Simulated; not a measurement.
# Effect of uniaxial strain ε_yy = −0.96 % on SiSe2

Take SiSe2 (space group Ibam, No. 72; a = 6.301 Å, b = 9.302 Å, c = 5.856 Å; made of chains) as the base. Axes: x, y, z lie along a, b, c of the conventional cell.

Now apply this change: uniaxial strain ε_yy = −0.96 %, all other strain components held at zero, atoms relaxed at fixed cell.

Level of theory: DFT with PBEsol, PAW potentials and a 420 eV plane-wave cutoff, spin-orbit coupling left out. Settings: 8×8×8 k-points, 0.05 eV Fermi–Dirac smearing.

* **Volume per atom**: 28.33 Å³ (base 28.60 Å³)
* **Space group**: Ibam (No. 72) (base Ibam (No. 72))
* **Shortest interatomic distance**: 2.289 Å (base 2.289 Å)
* **Energy relative to the base (free energy F)**: +0.1 meV/atom
* **Pressure (mean of the normal stresses, compression positive)**: 0.5 kbar (base 0.1 kbar)
* **Band gap**: 1.63 eV (base 1.65 eV)
* **Gap character**: indirect, from a point on the Σ₀–Γ line near Σ₀ to X (base indirect, likewise from the Σ₀–Γ line near Σ₀ to X)
* **Smallest direct gap**: 1.68 eV (base 1.71 eV)
* **Width of the top valence band**: 0.77 eV (base 0.77 eV)
* **Electron mass**: 0.62 mₑ along x, 0.43 mₑ along y, 1.1 mₑ along z (at X) (base 0.63 mₑ along a, 0.44 mₑ along b, 1.3 mₑ along c (at X))
* **Stress (xx, yy, zz, yz, xz, xy; compression positive)**: (0.05, 0.08, 0.04, 0.00, 0.00, 0.00) GPa

Final structure:

```
CELL_PARAMETERS angstrom
     -3.15068     4.60614     2.92779
      3.15068    -4.60614     2.92779
      3.15068     4.60614    -2.92779
ATOMIC_POSITIONS crystal
  Se 0.87098 0.79414 0.66512
  Se 0.37098 0.70586 0.07684
  Se 0.62902 0.29414 0.92316
  Se 0.12902 0.20586 0.33488
  Si 0.75000 0.75000 0.00000
  Si 0.25000 0.25000 0.00000
```

Effective masses come from finite differences of ±0.01 Å⁻¹. No phonon test of stability was made. No dispersion term is included in the PBEsol runs.
